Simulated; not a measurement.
Spinel HgCr2O4 was calculated with r²SCAN (plane waves, PAW).

Numerical settings: plane-wave cutoff 560 eV, 8×8×8 k mesh, Fermi–Dirac smearing 0.01 eV, spin-polarised with parallel moments, scalar-relativistic PAW data made under PBE.

Cell (relaxed at this level):

```cif
data_Cr4Hg2O8
_chemical_formula_sum 'Cr4 Hg2 O8'
_space_group_name_H-M_alt 'P 1'
_space_group_IT_number 1
_cell_length_a 6.14315
_cell_length_b 6.14315
_cell_length_c 6.14315
_cell_angle_alpha 60.000
_cell_angle_beta 60.000
_cell_angle_gamma 60.000
loop_
_space_group_symop_operation_xyz
  'x, y, z'
loop_
_atom_site_label
_atom_site_type_symbol
_atom_site_fract_x
_atom_site_fract_y
_atom_site_fract_z
_atom_site_occupancy
Cr1 Cr 0.62500 0.12500 0.62500 1
Cr2 Cr 0.12500 0.62500 0.62500 1
Cr3 Cr 0.62500 0.62500 0.12500 1
Cr4 Cr 0.62500 0.62500 0.62500 1
Hg1 Hg 0.00000 0.00000 0.00000 1
Hg2 Hg 0.25000 0.25000 0.25000 1
O1 O 0.39590 0.81229 0.39590 1
O2 O 0.43771 0.85410 0.85410 1
O3 O 0.39590 0.39590 0.81229 1
O4 O 0.85410 0.43771 0.85410 1
O5 O 0.39590 0.39590 0.39590 1
O6 O 0.85410 0.85410 0.85410 1
O7 O 0.81229 0.39590 0.39590 1
O8 O 0.85410 0.85410 0.43771 1
```
Starting moments (μB, in the order of the record's atoms Cr Cr Cr Cr Hg Hg O O O O O O O O): 3.0 3.0 3.0 3.0 0.0 0.0 0.0 0.0 0.0 0.0 0.0 0.0 0.0 0.0.

### Question
What does this level give for the bulk modulus B0, band gap, smallest direct gap on the k points sampled and pressure derivative B′ of the bulk modulus?

### Answer

bulk modulus B0: 181 GPa
band gap: 0.76 eV
smallest direct gap on the k points sampled: 1.18 eV
pressure derivative B′ of the bulk modulus: 4.6

Note: the magnetic order was assumed, not searched for or taken from measurement; without U or exact exchange, gaps and moments of open d shells tend to come out too small.

Spin–orbit coupling is not included.

Static lattice: no zero-point or thermal effects.
